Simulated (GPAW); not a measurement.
Input and output of a band-structure calculation for a sheet of Br (2 atoms in the cell) (GPAW).

Method: GPAW with LDA (Perdew-Wang 92), LCAO dzp, GPAW PAW datasets LDA (gpaw-data 1.0.1).

```xyz
2
Lattice="4.2135 0.0000 0.0000 -2.1067 3.6490 0.0000 0.0000 0.0000 14.0000" Properties=species:S:1:pos:R:3 pbc="T T T"
Br     0.0000     0.0000     7.0000
Br     2.1067     1.2163     7.0000
```

Reference input (self-consistent single point, DFT LDA (Perdew-Wang 92), LCAO dzp, GPAW PAW datasets LDA (gpaw-data 1.0.1)): mode = lcao; h = 0.2 Å; basis = dzp; xc = LDA; kpts = 5 5 1; mesh shift (steps) = 0 0 0; occupations.name = methfessel-paxton; occupations.width = 0.05 eV; occupations.order = 0; convergence.forces = 0.001 eV/Å; symmetry.symmorphic = false; symmetry.tolerance = 0.0005. This run's input differs from it in these lines:

```diff
@@ -1,2 +1,3 @@
 from ase import Atoms
+from ase.dft.bandgap import bandgap
 from gpaw import GPAW
@@ -15,3 +16,3 @@
             xc='LDA',
-            kpts=(5, 5, 1),
+            kpts={'size': (2, 2, 1), 'gamma': True},
             occupations={'name': 'methfessel-paxton', 'width': 0.05, 'order': 0},
@@ -29 +30,8 @@
 
+path = atoms.cell.bandpath(npoints=50, pbc=[1, 1, 0])
+nscf = calc.fixed_density(kpts=path, symmetry='off', nbands='nao')
+bs = nscf.band_structure()
+print('Path:', path.path)
+bandgap(nscf)
+bandgap(nscf, direct=True)
+
```

Output, abridged:

```
     iter     time        total  log10-change:
                         energy   eigst   dens  force
iter:   1 --:--:--    -1.465123        c
iter:   2 --:--:--    -1.436239        c -1.21
iter:   3 --:--:--    -1.220480        c -1.23
iter:   4 --:--:--    -1.216299        c -2.03
iter:   5 --:--:--    -1.216172c       c -2.75
iter:   6 --:--:--    -1.216152c       c -3.06
iter:   7 --:--:--    -1.216152c       c -4.48c
iter:   8 --:--:--    -1.216152c       c -4.37c -16.08c
Converged after 8 iterations.

Dipole moment: (0.604219, -1.793968, 0.000000) |e|*Ang

Energy contributions relative to reference atoms: (reference = -141625.088777)

Kinetic:        +45.029915
Potential:      -36.342203
External:        +0.000000
XC:              -9.793643
Entropy (-ST):   -0.019283
Local:           -0.100580
SIC:             +0.000000
--------------------------
   [... lines left out ...]
Free energy:     -1.225793
Fermi level: -2.39625
No gap
   [... lines left out ...]

Eigensolver
   LCAO using direct dense diagonalizer

Densities:
  Coarse grid: 20*20*68 grid
  Fine grid: 40*40*136 grid
  Total Charge: 0.000000

Density mixing:
  Method: separate
  Backend: pulay
  Linear mixing parameter: 0.05
  old densities: 5
  Damping of long wavelength oscillations: 50

Hamiltonian:
  XC and Coulomb potentials evaluated on a 40*40*136 grid
  Interpolation: tri-quintic (5. degree polynomial)
  Poisson solver: FastPoissonSolver using
    Stencil: 8*3+1=25 point O(h^6) finite-difference Laplacian
    FFT axes: [np.int64(0), np.int64(1), np.int64(2)]
    FST axes: []

Number of atoms: 2
Number of atomic orbitals: 26
Number of bands in calculation: 26
Number of valence electrons: 14
Bands to converge: occupied

Traceback (most recent call last):
   [... frames left out ...]
ValueError: could not broadcast input array from shape (1,21,21,70) into shape (1,20,20,68)
```

The self-consistent run converged in 8 iterations. The program then stopped in the fixed-density band step, before any bands were computed: with symmetry switched off, the real-space grid became 20×20×68, which doesn't match the symmetrized 21×21×70 grid of the converged density. The energy and Fermi level above are from the coarse 2×2×1 mesh and aren't converged with k-points: the reference input's 5×5×1 mesh gives -1.498 eV instead of -1.216 eV.

The starting cell was generated: these elements placed on a structure prototype, without a prior relaxation; it need not be a known phase or ordering of this composition. Its lattice was rescaled in the plane by a random factor within 2.5 % of one. Values carry the incompleteness of an atom-centred basis.
